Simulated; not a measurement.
A run: ZrSiO4 with a change (pressure 15 GPa); r2SCAN (plane waves to 500 eV, PAW, no spin-orbit coupling).

Input:

Input:
```yaml
crystal:
  lattice:
    - [-3.274645862, 3.274645862, 2.9746036879]
    - [3.274645862, -3.274645862, 2.9746036879]
    - [3.274645862, 3.274645862, -2.9746036879]
  atoms:
    - { symbol: O, position: [0.1361479731, 0.3212829019, 0.8148650712] }
    - { symbol: O, position: [0.6138520269, 0.9287170981, 0.6851349288] }
    - { symbol: O, position: [0.2435821694, 0.9287170981, 0.3148650712] }
    - { symbol: O, position: [0.5064178306, 0.3212829019, 0.1851349288] }
    - { symbol: O, position: [0.6787170981, 0.8638520269, 0.1851349288] }
    - { symbol: O, position: [0.0712829019, 0.7564178306, 0.6851349288] }
    - { symbol: O, position: [0.0712829019, 0.3861479731, 0.3148650712] }
    - { symbol: O, position: [0.6787170981, 0.4935821694, 0.8148650712] }
    - { symbol: Si, position: [0.5, 0.5, 0] }
    - { symbol: Si, position: [0.25, 0.75, 0.5] }
    - { symbol: Zr, position: [0.75, 0.25, 0.5] }
    - { symbol: Zr, position: [0, 0, 0] }
basis: { ecutwfc: 500, ecutrho_ratio: 4, xc_grid: 4, fft_grid_basis: typed }
kpoints: { mp_grid: { grid: [6, 6, 6] } }
hamiltonian:
  xc: r2scan
  dispersion: none
  pseudopotentials: { kind: paw }
scf: { occupations: { method: fermi_dirac, width: 0.05 } }
relax: { f_tol: 0.01, max_steps: 60, cell: { stress_tol: 0.02, p_target: 15.0 } }
output: { forces: true, stress: true }
checkpoint: { write: state.ck, write_every: 1000 }
```

Output (explanatory and most iteration lines left out):

```
Relaxation: its limit of steps is 60 (relax.max_steps)
Pseudopotential: O, paw, valence charge 6
Pseudopotential: Si, paw, valence charge 4
Pseudopotential: Zr, paw, valence charge 12
Crystal: 12 atoms, lattice volume = 127.590 Å³
Basis set: ecut = 500 eV, 3199 PW (Γ), exchange–correlation on 180×180×180 points (64 copies of the dense FFT grid, shifted against one another)
Bands: 52, of which v1, the nominal top of the filled ones, is band 40 counted from 1 (39 counted from 0)
Symmetry: 16 space group operations
Space group: I41/amd (ITA 141), of the structure as read, at distance tolerance 5.0e-5 Å
k-points: 30 of 216
Functional: x = r2scan, c = r2scan; τ floored in thin density (d = 2e-4 eV/Å³)
SCF iter   1: F=—  HF=-14236.753819 eV  |F-HF|=—  |Δ(HF+E_count)|=         —  Δρ=1.16e-2  dr2=1.95e-1  dr2_τ=9.70e-1  ethr=1.77e-3  ⟨swp⟩=7.1  Hψ=6535  notcnv=0  defer=11
SCF iter   2: F=—  HF=-14237.053261 eV  |F-HF|=—  |Δ(HF+E_count)|=   2.99e-1  Δρ=6.02e-3  dr2=2.62e-2  dr2_τ=5.97e-3  ethr=2.43e-4  ⟨swp⟩=2.9  Hψ=3105  notcnv=0  defer=145
SCF 1 converged in 7 iterations: F = -14237.052153 eV  dr2 = 2.62e-8
relax step   1: F+E_penalty+E_count = -14237.05215325 eV  Δ(F+E_penalty+E_count) = +0.000e0 eV  max|allowed force component| = 5.691e-4 eV/Å  Δτ_max = 0.0000 Å  P = +7.008 GPa  Ω = 127.590 Å³  (7 SCF iters, dr2 threshold 1.00e-7 eV, accepted)
[... steps on the carried basis left out ...]
relax step   8: F+E_penalty+E_count = -14236.80265954 eV  Δ(F+E_penalty+E_count) = +2.776e-3 eV  max|allowed force component| = 1.541e-4 eV/Å  Δτ_max = 0.0000 Å  P = +15.019 GPa  Ω = 123.926 Å³  stress off target by 1.97e-2 GPa  SCF on the basis re-selected at this cell (its energy is not comparable with the rows above)  (7 SCF iters)
SCF converged after 7 iterations
Free energy (F): -14236.802660 eV
Internal energy: -14236.802660 eV  (E = F + TS)
E sigma→0 (E₀):  -14236.802660 eV
Fermi energy:    11.180659 eV
--- Forces (eV/Å), atoms counted from 1 ---
  atom   1  O     -0.00000000    -0.00015412     0.00005047
  atom   2  O      0.00000000     0.00015412    -0.00005047
  atom   3  O      0.00000000    -0.00015412    -0.00005047
  atom   4  O      0.00000000     0.00015412     0.00005047
  atom   5  O      0.00015412    -0.00000000    -0.00005047
  atom   6  O      0.00015412     0.00000000     0.00005047
  atom   7  O     -0.00015412     0.00000000     0.00005047
  atom   8  O     -0.00015412     0.00000000    -0.00005047
  atom   9  Si     0.00000000     0.00000000     0.00000000
  atom  10  Si    -0.00000000     0.00000000    -0.00000000
  atom  11  Zr     0.00000000    -0.00000000    -0.00000000
  atom  12  Zr    -0.00000000     0.00000000     0.00000000
--- Stress (GPa, compression-positive) ---
       15.019739       0.000000       0.000000
        0.000000      15.019739      -0.000000
        0.000000      -0.000000      15.018503
  P = ⅓ Tr σ = 15.0193 GPa (150.193 kbar)
--- Relaxed structure (7 steps of the walk, 7 accepted, 1 SCFs on fresh bases) ---
  cell:  # Å, volume = 123.9260 Å³
    - [-3.239324164415434, 3.239324164415434, 2.9525243502028675]
    - [3.239324164415434, -3.239324164415434, 2.9525243502028675]
    - [3.239324164415434, 3.239324164415434, -2.9525243502028675]
  atoms:
    - { symbol: O, position: [0.1354570661194811, 0.32152502252775494, 0.8139320435917261] }
    - { symbol: O, position: [0.6145429338805188, 0.9284749774722452, 0.6860679564082737] }
    - { symbol: O, position: [0.2424070210639712, 0.928474977472245, 0.313932043591726] }
    - { symbol: O, position: [0.5075929789360287, 0.3215250225277549, 0.18606795640827387] }
    - { symbol: O, position: [0.678474977472245, 0.8645429338805187, 0.1860679564082739] }
    - { symbol: O, position: [0.071525022527755, 0.7575929789360287, 0.6860679564082737] }
    - { symbol: O, position: [0.07152502252775501, 0.385457066119481, 0.313932043591726] }
    - { symbol: O, position: [0.6784749774722449, 0.49240702106397116, 0.8139320435917261] }
    - { symbol: Si, position: [0.5, 0.5, -5.207768225957425e-20] }
    - { symbol: Si, position: [0.25, 0.75, 0.49999999999999994] }
    - { symbol: Zr, position: [0.75, 0.25, 0.49999999999999994] }
    - { symbol: Zr, position: [7.020475176791406e-20, 1.7437298882384922e-20, -5.207768225957368e-20] }
```

Load acts through the strain it causes; cell and atoms are relaxed under it. No phonon test of stability was made. No other phases were tried under pressure. The cell was made from ZrSiO₄ (space group I4_1/amd, No. 141) by this change: pressure 15 GPa.
